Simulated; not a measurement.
KF, response to strain

The parent structure is KF in the rock salt structure (space group Fm-3m, No. 225; a = 5.4208 Å). Axes: x, y, z lie along the cube axes.

Strains are applied to the cell and any free atomic positions relax; under biaxial strain the out-of-plane vector relaxes too; under stress the whole cell relaxes.

Calculations: PBE (PAW, no SOC).

```csv
change,volume per atom,electron mass,band gap
base,19.91 Å³,0.55 mₑ (at Γ),5.96 eV
"biaxial strain +4.39 %, plane normal [111], relaxed out of plane",20.87 Å³,0.56 mₑ (at Γ),5.66 eV
isotropic strain −5.94 %,16.57 Å³,0.53 mₑ (at Γ),6.99 eV
isotropic strain −3.00 %,18.17 Å³,0.54 mₑ (at Γ),___
isotropic strain −2.09 %,18.69 Å³,0.54 mₑ (at Γ),6.29 eV
isotropic strain +4.05 %,22.43 Å³,0.57 mₑ (at Γ),5.40 eV
isotropic strain +4.79 %,22.91 Å³,0.57 mₑ (at Γ),___
uniaxial strain ε_yy = −4.32 %,19.05 Å³,"0.58 mₑ along y, 0.53 mₑ across (at Γ)",6.13 eV
"uniaxial stress, 1 GPa compression along z",___,–,5.99 eV
tensor shear ε_yz = +0.99 %,19.91 Å³,0.55 mₑ (at Γ),5.95 eV
```

Q: Complete the table.

A: 
- isotropic strain −3.00 %, band gap: 6.44 eV
- isotropic strain +4.79 %, band gap: 5.31 eV
- uniaxial stress, 1 GPa compression along z, volume per atom: 19.71 Å³

Effective masses come from finite differences of ±0.01 Å⁻¹. Beyond what the load breaks, stability against distortions was not tested.
